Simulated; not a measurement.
Starting structure for Y on the 1x1 (100) surface of rock-salt ZrN (cut with top plane N + Zr), one in a 2x1 cell, started at the site 'bridge N-Zr (span 2.3 Å)'.

```xyz
17
Lattice="6.4979 0.0000 0.0000 0.0000 3.2489 0.0000 0.0000 0.0000 26.0000" Properties=species:S:1:pos:R:3 pbc="T T T"
N      0.0000     0.0000     9.5176
N      3.2489     0.0000     9.5176
Zr     1.6245     1.6245     9.6661
Zr     4.8734     1.6245     9.6661
N      1.6245     1.6245    11.8106
N      4.8734     1.6245    11.8106
Zr     0.0000     0.0000    11.8821
Zr     3.2489     0.0000    11.8821
N      0.0000     0.0000    14.1894
N      3.2489     0.0000    14.1894
Zr     1.6245     1.6245    14.1179
Zr     4.8734     1.6245    14.1179
N      1.6245     1.6245    16.4824
N      4.8734     1.6245    16.4824
Zr     0.0000     0.0000    16.3339
Zr     3.2489     0.0000    16.3339
Y      0.8122     0.8122    19.9024
```

Level of theory: PBE (plane waves to 420 eV, PAW).

Model: 17-atom slab, 7.0 Å thick at the start under the adsorbate (thin: gaps and levels are the slab's own), 5x10x1 mesh, Fermi-Dirac 0.1 eV, dipole correction, 8 atoms held, the rest relaxed; no symmetry held; no spin, no spin-orbit, no U, no dispersion correction. Held atoms (counted from 1): 1, 2, 3, 4, 5, 6, 7, 8.

Which atoms move most when this structure relaxes, how far, and what energy is gained?

the energy falls by 1.64 eV. At the end Y sits on top of a surface N atom (2.31 Å away), with four Zr neighbours at about 3.33 Å, counting periodic images. In PBE it is, or lies within 0.03 eV of, the lowest of the starts that converged. Moves over a fifth of the largest (Å, atoms counted from 1):

```tsv
atom	Δx	Δy	Δz
Y17	0.80	0.80	-1.11
```

Path of the relaxation:

```
step  E − E_final (eV)  largest force component (eV/Å)
----  ----------------  ------------------------------
1                1.637                           1.224
2                1.365                           0.743
4                0.931                           0.926
5                0.688                           0.930
7                0.224                           0.552
8                0.083                           0.297
10               0.000                           0.016
11               0.000                           0.016
```
